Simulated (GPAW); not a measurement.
## σyy against uniaxial strain in zinc-blende AlN (space group 216): C12 (GPAW, PBE)

```
AlN
1.0
    0.00000     2.20683     2.20683
    2.17373     0.00000     2.20683
    2.17373     2.20683     0.00000
Al N
1 1
Cartesian
  0.00000   0.00000   0.00000
  3.26059   3.31025   3.31025
```

Level of theory: PBE, GPAW PAW datasets PBE (gpaw-data 1.0.1) (plane waves; GPAW 25.7.0). Settings: mode = pw; ecut = 1040 eV; xc = PBE; kpts = 14 14 14; mesh shift (steps) = 0 0 0; occupations.name = fermi-dirac; occupations.width = 0.01 eV; nbands = -6; convergence.density = 1e-06 e/electron; convergence.energy = 1e-06 eV/electron; convergence.bands = -4; symmetry.symmorphic = false; symmetry.tolerance = 0.0005; maxiter = 100. The cell above is the first row's. The rows stretch one cube axis (x) by the strain ε and hold the other two. Stress is positive in tension. In all rows fractional positions and the k mesh are held.

```
ε (%)  σyy (GPa)
-----  ---------
-1.5       -2.33
-1.0       -1.52
-0.5       -0.73
0.0         0.04
0.5         0.77
1.0         1.48
1.5         2.16
2.0            ?
```

The 7 complete rows are fitted with a parabola, σyy against ε. Least squares gives σyy = 0.035 + 1.4979·ε - 0.0538·ε². Residuals (row less fit): 0.003, -0.003, -0.003, 0.005, -0.001, 0.001, -0.001; standard error 0.004 (degrees of freedom: 4). The slope at ε = 0, 1.4979 GPa per cent, gives C12 ≈ 100 × 1.4979 = 150 GPa, for the static lattice.

Problem. What does the fit predict for σyy at ε = 2.0, and how far is the calculated value from it?

Solution. σyy = 0.035 + 1.4979 × 2.0 - 0.0538 × 2.0² = 2.816 GPa. The calculation gives 2.81 GPa, 0.006 GPa below the prediction (0.1 % of the range of σyy in the table). The row lies outside the fitted rows, so this is an extrapolation. From the scatter of the fitted rows alone, a prediction at this place has a standard error of 0.007 GPa, so the miss is 0.9 times that.

Carrying the step between the two nearest rows on in a straight line would have given 2.84, off by 0.03; series whose last step already gives the withheld value aren't shown. The reference cell has the volume at which an earlier scan in this program and functional put its minimum by a fit. This is a metastable polymorph. The runs keep the symmetry of the cell, so they don't test it for distortions. The unstrained cell stands at a pressure of -0.04 GPa, and the constants belong to that pressure. By symmetry this strain leaves no force on the atoms; the largest in the rows is 0.000 eV/Å. Cutoffs and mesh are single choices, not tested for convergence of this quantity. Series with a scatter that would blur these digits, or in which a gap closes, are not shown. Strain series were run only where this level's volume lies within 10 % of a first guess from the measured size.
